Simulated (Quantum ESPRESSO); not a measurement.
Output of a Quantum ESPRESSO run (abridged):

```
     Message from routine setup:
     using ibrav=0 with symmetry is DISCOURAGED, use correct ibrav instead
     G-vector sticks info
     --------------------
     sticks:   dense  smooth     PW     G-vecs:    dense   smooth      PW
     Sum        3537    1775    525                86701    30663    4931

     bravais-lattice index     =            0
     lattice parameter (alat)  =      11.2876  a.u.
     unit-cell volume          =     641.5346 (a.u.)^3
     number of atoms/cell      =            5
     number of atomic types    =            3
     number of electrons       =        70.00
     number of Kohn-Sham states=           42
     kinetic-energy cutoff     =      50.0000  Ry
     charge density cutoff     =     400.0000  Ry
     scf convergence threshold =      1.0E-10
     mixing beta               =       0.7000
     number of iterations used =            8  plain     mixing
     Exchange-correlation= SLA  PZ   NOGX NOGC
                           (   1   1   0   0   0   0   0)

     crystal axes: (cart. coord. in units of alat)
               a(1) = (  -0.359952   0.359952   0.860738 )
               a(2) = (   0.359952  -0.359952   0.860738 )
               a(3) = (   0.359952   0.359952  -0.860738 )

     reciprocal axes: (cart. coord. in units 2 pi/alat)
               b(1) = (  0.000000  1.389074  0.580897 )
               b(2) = (  1.389074  0.000000  0.580897 )
               b(3) = (  1.389074  1.389074  0.000000 )

     ./sr_lda_v1.uspp.F.UPF
     Pseudo is Ultrasoft + core correction, Zval = 10.0
     Using radial grid of  883 points,  6 beta functions with:
     Q(r) pseudized with  6 coefficients,  rinner =    1.400   1.400   1.400
                                                       1.400   1.400

     ./ge_lda_v1.4.uspp.F.UPF
     Pseudo is Ultrasoft + core correction, Zval = 14.0
     Using radial grid of  873 points,  6 beta functions with:
   [... lines left out ...]
         5        Ru     tau(   5) = (   0.3599519   0.0000000   0.4303688  )

   Crystallographic axes

     site n.     atom                  positions (cryst. coord.)
         1        Sr     tau(   1) = (  0.0000000  0.0000000  0.0000000  )
         2        Ge     tau(   2) = (  0.6421800  0.6421800  0.0000000  )
         3        Ge     tau(   3) = (  0.3578200  0.3578200  0.0000000  )
         4        Ru     tau(   4) = (  0.7500000  0.2500000  0.5000000  )
         5        Ru     tau(   5) = (  0.2500000  0.7500000  0.5000000  )

     number of k points=    18  Fermi-Dirac smearing, width (Ry)=  0.0073
                       cart. coord. in units 2pi/alat
        k(    1) = (   0.0000000   0.0000000   0.0000000), wk =   0.0160000
        k(    2) = (   0.2778149   0.2778149   0.0000000), wk =   0.0640000
        k(    3) = (   0.5556298   0.5556298   0.0000000), wk =   0.0640000
   [... 15 lines left out ...]

     Dense  grid:    86701 G-vectors     FFT dimensions: (  72,  72,  72)

     Smooth grid:    30663 G-vectors     FFT dimensions: (  54,  54,  54)

     Initial potential from superposition of free atoms

     starting charge      67.9715, renormalised to      70.0000

     negative rho (up, down):  2.022E-01 0.000E+00
     Self-consistent Calculation

     iteration #  1     ecut=    50.00 Ry     beta= 0.70
     Davidson diagonalization with overlap

---- Real-time Memory Report at c_bands before calling an iterative solver
           335 MiB given to the printing process from OS
           117 MiB allocation reported by mallinfo(arena+hblkhd)
------------------
     ethr =  1.00E-02,  avg # of iterations =  2.0

     negative rho (up, down):  1.977E-01 0.000E+00

     total energy              =    -884.97630561 Ry
     estimated scf accuracy    <       1.33945944 Ry

     iteration #  2     ecut=    50.00 Ry     beta= 0.70
     Davidson diagonalization with overlap

---- Real-time Memory Report at c_bands before calling an iterative solver
           391 MiB given to the printing process from OS
           141 MiB allocation reported by mallinfo(arena+hblkhd)
------------------
     ethr =  1.91E-03,  avg # of iterations =  2.0

     negative rho (up, down):  2.011E-01 0.000E+00

     total energy              =    -885.31522533 Ry
   [... lines left out ...]
     estimated scf accuracy    <       0.62860343 Ry

   [... 5 blocks of this kind left out ...]

     iteration #  9     ecut=    50.00 Ry     beta= 0.70
     Davidson diagonalization with overlap

---- Real-time Memory Report at c_bands before calling an iterative solver
           398 MiB given to the printing process from OS
           147 MiB allocation reported by mallinfo(arena+hblkhd)
------------------
     ethr =  3.09E-11,  avg # of iterations =  2.5

     negative rho (up, down):  2.014E-01 0.000E+00

     total energy              =    -885.44591504 Ry
     estimated scf accuracy    <          1.6E-09 Ry

     iteration # 10     ecut=    50.00 Ry     beta= 0.70
     Davidson diagonalization with overlap

---- Real-time Memory Report at c_bands before calling an iterative solver
           399 MiB given to the printing process from OS
           148 MiB allocation reported by mallinfo(arena+hblkhd)
------------------
     ethr =  2.27E-12,  avg # of iterations =  2.8

     negative rho (up, down):  2.014E-01 0.000E+00
     End of self-consistent calculation

          k = 0.0000 0.0000 0.0000 (  3821 PWs)   bands (ev):

   -58.3655 -58.3400 -28.6121 -28.6121 -28.4548 -28.4548 -28.3516 -28.3158
   -21.1642 -10.5643 -10.5460 -10.5460 -10.5264 -10.5264 -10.5261 -10.5220
   -10.5076 -10.5021 -10.4877  -3.2785  -3.2785  -3.2412   3.0181   5.2657
     8.6067   9.9968   9.9968  10.2023  11.2186  11.7724  11.7724  12.7833
    13.3567  13.4322  13.5232  13.5232  14.5778  14.7556  17.2669  17.2669
    17.6062  18.4222

     occupation numbers
     1.0000   1.0000   1.0000   1.0000   1.0000   1.0000   1.0000   1.0000
     1.0000   1.0000   1.0000   1.0000   1.0000   1.0000   1.0000   1.0000
     1.0000   1.0000   1.0000   1.0000   1.0000   1.0000   1.0000   1.0000
     1.0000   1.0000   1.0000   1.0000   1.0000   1.0000   1.0000   0.9985
     0.6813   0.5012   0.2879   0.2879   0.0000   0.0000   0.0000   0.0000
     0.0000   0.0000

          k = 0.2778 0.2778 0.0000 (  3827 PWs)   bands (ev):

   -58.3610 -58.3443 -28.6199 -28.5529 -28.5174 -28.4495 -28.3447 -28.3213
   -21.1602 -10.5651 -10.5512 -10.5499 -10.5335 -10.5298 -10.5212 -10.5209
   -10.5084 -10.4994 -10.4890  -3.3366  -3.3159  -3.2326   3.5794   5.4119
     8.8513   9.6337  10.3731  10.5795  10.7024  10.7308  12.5066  12.5998
    12.7433  12.8273  13.1792  13.2744  14.4975  15.0785  15.5764  18.2644
    18.6070  18.7994

     occupation numbers
     1.0000   1.0000   1.0000   1.0000   1.0000   1.0000   1.0000   1.0000
     1.0000   1.0000   1.0000   1.0000   1.0000   1.0000   1.0000   1.0000
     1.0000   1.0000   1.0000   1.0000   1.0000   1.0000   1.0000   1.0000
     1.0000   1.0000   1.0000   1.0000   1.0000   1.0000   0.9999   0.9998
     0.9990   0.9977   0.9266   0.8297   0.0000   0.0000   0.0000   0.0000
     0.0000   0.0000

   [... 16 blocks of this kind left out ...]

     the Fermi energy is    13.4327 ev

!    total energy              =    -885.44591504 Ry
     estimated scf accuracy    <          2.9E-11 Ry
     smearing contrib. (-TS)   =      -0.00493722 Ry
     internal energy E=F+TS    =    -885.44097782 Ry

     The total energy is F=E-TS. E is the sum of the following terms:
     one-electron contribution =    -452.36070439 Ry
     hartree contribution      =     275.34656082 Ry
     xc contribution           =    -184.64834663 Ry
     ewald contribution        =    -523.77848762 Ry

     convergence has been achieved in  10 iterations

     negative rho (up, down):  2.014E-01 0.000E+00

     Forces acting on atoms (cartesian axes, Ry/au):

     atom    1 type  1   force =    -0.00000000   -0.00000000    0.00000000
     atom    2 type  2   force =     0.00000000    0.00000000   -0.00042555
     atom    3 type  2   force =     0.00000000    0.00000000    0.00042555
     atom    4 type  3   force =     0.00000000    0.00000000    0.00000000
     atom    5 type  3   force =     0.00000000    0.00000000    0.00000000

     Total force =     0.000602     Total SCF correction =     0.000027

     negative rho (up, down):  2.014E-01 0.000E+00
          total   stress  (Ry/bohr**3)                   (kbar)     P=      -38.21
  -0.00028053   0.00000000  -0.00000000          -41.27        0.00       -0.00
   0.00000000  -0.00028053  -0.00000000            0.00      -41.27       -0.00
  -0.00000000  -0.00000000  -0.00021824           -0.00       -0.00      -32.10

   JOB DONE.
```

**Question.** Reconstruct the input of this run.

**Answer.** Other spellings and defaults could give the same log, and not every line can be read from it. The input that was run (DFT, LDA (PZ), plane waves, GBRV 1.5 ultrasoft (LDA) pseudopotentials):

```fortran
&CONTROL
    calculation = 'scf'
    prefix = 'sr(geru)2'
    outdir = './work'
    pseudo_dir = './'
    verbosity = 'high'
    tprnfor = .true.
    tstress = .true.
/
&SYSTEM
    ibrav = 0
    nat = 5
    ntyp = 3
    ecutwfc = 50
    ecutrho = 400
    occupations = 'smearing'
    smearing = 'fd'
    degauss = 0.0073499
/
&ELECTRONS
    conv_thr = 1e-10
    mixing_beta = 0.7
/
ATOMIC_SPECIES
Sr    87.6200  sr_lda_v1.uspp.F.UPF
Ge    72.6300  ge_lda_v1.4.uspp.F.UPF
Ru   101.0700  ru_lda_v1.2.uspp.F.UPF
ATOMIC_POSITIONS {crystal}
Sr    0.00000000    0.00000000    0.00000000
Ge    0.64218000    0.64218000    0.00000000
Ge    0.35782000    0.35782000    0.00000000
Ru    0.75000000    0.25000000    0.50000000
Ru    0.25000000    0.75000000    0.50000000
K_POINTS {automatic}
5 5 5  0 0 0
CELL_PARAMETERS {angstrom}
  -2.15003600     2.15003600     5.14128900
   2.15003600    -2.15003600     5.14128900
   2.15003600     2.15003600    -5.14128900
```

The starting cell comes from a database of computed structures (which also holds hypothetical and non-ambient phases and stackings), without a prior relaxation at this level. Its lattice was rescaled by up to half a per cent. Spin polarisation is off. With a pressure of about -4 GPa the cell is away from its equilibrium volume at this level.
